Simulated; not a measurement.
A thermal frame of WSe2 (2H layers), cell W32Se64, started from the crystal [in the run: it stayed crystalline; mean temperature 298 K (target 300 K); density 9.34 g/cm³], from MD with PBE + D3(BJ), large-core Se at 300 K. Computed with PBE + D3(BJ), large-core Se (plane waves, PAW).

```json
{
 "plane_wave_cutoff": "420 eV",
 "k-points": "Γ only",
 "Fermi-Dirac width": "0.026 eV",
 "spin": "not polarised; no spin-orbit coupling"
}
```

A check of the k-sampling: on the last frame of the same run a denser mesh moved the PBE + D3(BJ), large-core Se forces by 0.024 eV/Å rms, the static pressure by -0.45 GPa and the free energy by -23 meV/atom.

```xyz
96
Lattice="13.1146 0.0000 0.0000 0.0000 11.4340 0.0000 0.0000 0.0000 12.9614" Properties=species:S:1:pos:R:3:forces:R:3 pbc="T T T"
Se    1.6400    1.0571    4.9411  -0.421   0.108  -0.464
Se    0.0188    1.8896   11.4322   0.160  -1.105  -0.644
Se    0.0021    1.8681    8.1306   0.304  -0.783  -0.136
Se    1.5637    0.9386    1.4712  -0.015   0.980   0.362
Se    0.0177    3.8617    4.8743  -0.413  -0.061   0.203
Se    1.7786    4.6878   11.3594   0.312   0.534   0.152
Se    1.6799    4.7177    7.9910   0.098  -0.074   0.188
Se    0.0324    3.8734    1.5202  -0.511  -0.193   0.226
W     1.7166    0.7937    9.7095  -0.460   1.067   0.350
W    -0.0583    1.9436    3.2156   0.378  -0.289  -0.208
W     0.1220    3.7617    9.7726  -1.047   0.491  -0.662
W     1.6331    4.8061    3.2190  -0.176   1.369  -0.463
Se    1.5865    6.7694    4.9544  -0.474  -0.887  -0.317
Se    0.0710    7.6312   11.4168   0.172  -0.757  -0.302
Se    0.0946    7.5637    8.0546  -0.735  -0.446  -0.716
Se    1.6043    6.8027    1.4974  -0.418  -0.911   0.355
Se   -0.0249    9.5672    4.9101  -0.265  -0.117  -0.094
Se    1.6612   10.3496   11.4346  -0.227   0.301  -0.521
Se    1.6084   10.3672    7.9757   0.626   0.177   0.529
Se   -0.1060    9.5664    1.6353   0.210   0.044  -0.325
W     1.7276    6.6347    9.6798  -0.197  -0.665   1.301
W    -0.0779    7.6063    3.2103   0.204   0.677   0.532
W     0.0044    9.4268    9.6642   0.309   1.326   1.067
W     1.5740   10.6281    3.2445   0.050  -1.201  -0.075
Se    4.8927    1.0131    4.8981  -0.484   0.249  -0.423
Se    3.3299    1.8858   11.3960  -0.086  -0.205  -0.591
Se    3.3621    1.7853    7.9707  -0.700   0.163   0.404
Se    4.8271    0.9112    1.5068   0.266   0.460   0.337
Se    3.2156    3.8383    4.8632   0.266  -0.078   0.799
Se    5.0678    4.6963   11.3274  -0.795   0.335  -0.499
Se    4.9781    4.7068    7.9099  -0.195   0.448  -0.036
Se    3.2995    3.9172    1.5431  -0.325  -0.239  -0.298
W     4.9406    0.8864    9.7045  -0.075  -0.488   0.141
W     3.2061    1.9830    3.1571   0.322  -0.869   0.470
W     3.3686    3.7578    9.6108   0.019  -0.319   0.775
W     4.8757    4.8245    3.2883  -0.670   0.488  -1.136
Se    4.7865    6.7537    4.9683  -0.145  -0.469   0.223
Se    3.4163    7.5417   11.3885  -0.197  -0.361  -0.114
Se    3.3055    7.5406    8.0110   0.630   0.530  -0.145
Se    4.7858    6.7809    1.6325   0.411  -0.597  -0.360
Se    3.1089    9.6014    4.9601   0.723   0.130  -0.401
Se    4.9662   10.3914   11.3857  -0.700   0.532   0.626
Se    5.0216   10.4152    8.0285  -1.817   0.217  -0.460
Se    3.1919    9.6298    1.5158  -0.006  -0.350   0.880
W     5.0340    6.6292    9.6364  -0.349  -0.471  -0.461
W     3.1359    7.6907    3.2598   0.717   0.974  -0.058
W     3.2864    9.4279    9.7561   0.430   0.542  -1.542
W     4.8253   10.5209    3.2699  -0.120  -0.420   0.138
Se    8.1151    0.9823    4.9428  -0.166   0.588   0.334
Se    6.5962    1.8945   11.2921   0.171  -0.021   0.338
Se    6.5274    1.7472    7.9786   0.736   0.681  -0.169
Se    8.0587    0.8895    1.6135   1.058   0.148  -0.385
Se    6.5129    3.8954    4.8467   0.045  -0.955   1.165
Se    8.2155    4.7589   11.4031  -0.092  -0.482  -0.721
Se    8.2490    4.6825    7.9516   0.230   0.222   0.127
Se    6.4146    3.8275    1.5114   0.434   0.229  -0.087
W     8.2777    0.9630    9.6578  -1.008  -0.595  -0.230
W     6.4926    1.9590    3.1703  -0.493  -0.357   1.127
W     6.5681    3.7539    9.5639   1.089  -0.163   1.153
W     8.0975    4.7586    3.1822   0.757   0.106  -0.080
Se    8.1772    6.6219    4.9202  -0.748  -0.120   0.591
Se    6.6964    7.5513   11.2576  -0.368   0.277   0.913
Se    6.7009    7.6856    7.9165  -0.427  -0.844   0.919
Se    8.0656    6.6000    1.5310   0.206   0.999   0.561
Se    6.4491    9.5501    5.0077   0.087  -0.182  -0.417
Se    8.1564   10.4782   11.3562   0.572  -0.100  -0.175
Se    8.2907   10.4396    7.9661  -0.428   0.021   1.057
Se    6.4869    9.4680    1.6775   0.272   0.440   0.012
W     8.3122    6.5696    9.6514  -0.352   0.683  -0.182
W     6.4565    7.5693    3.3289   0.717   1.064  -0.468
W     6.5032    9.5191    9.6952   2.851  -0.740  -0.628
W     8.1447   10.5066    3.3703  -0.060  -1.015  -1.419
Se   11.4949    1.0223    5.0265  -0.512  -0.148  -1.039
Se    9.8297    1.9300   11.3653   0.253   0.130   0.189
Se    9.9150    1.9460    8.0164  -0.167   0.028   0.171
Se   11.4630    0.8707    1.4992  -0.767   0.841   1.104
Se    9.7806    3.9386    4.8973   0.357  -0.939  -0.479
Se   11.6153    4.7677   11.4629  -0.223  -0.498  -0.175
Se   11.5754    4.6745    8.0501   0.523   0.510  -0.135
Se    9.8100    3.7915    1.5514   0.123  -0.115   0.520
W    11.4086    0.8114    9.7309   1.431   2.699   0.267
W     9.7676    1.8735    3.2867   0.821   0.474  -0.761
W     9.9348    3.8995    9.7199  -0.739  -1.776   0.347
W    11.4952    4.8635    3.2186  -0.727  -1.097  -0.228
Se   11.4702    6.6822    4.9574  -0.362   0.233  -0.130
Se    9.9936    7.5184   11.4050  -1.155   0.364  -0.128
Se    9.8768    7.5006    7.9594   0.822   0.570   0.765
Se   11.3246    6.7276    1.5446   0.358   0.032   0.179
Se    9.8637    9.5657    4.9839  -0.912  -0.464   0.387
Se   11.5287   10.4599   11.3798  -0.302  -0.985   0.767
Se   11.4136   10.4526    8.0836   0.625  -0.789  -1.267
Se    9.7395    9.5021    1.5193  -0.119   0.332   1.503
W    11.5658    6.5798    9.7453   0.412   0.553  -1.127
W     9.7281    7.6299    3.3196   0.817   0.362  -1.588
W     9.8865    9.4432    9.7373  -0.713  -0.419  -0.234
W    11.3779   10.5131    3.3025   0.489   0.426  -0.851
```

| Property | Result |
|---|---|
| free energy on this k-sampling (the code's own zero, frozen cores included) | -497410.8 eV |
| static pressure (no kinetic part) | -0.55 GPa |
| rms force component | 0.647 eV/Å |
| largest force | 3.07 eV/Å on atom 81 |
| Kohn-Sham gap at the supercell's Γ point | 0.95 eV |
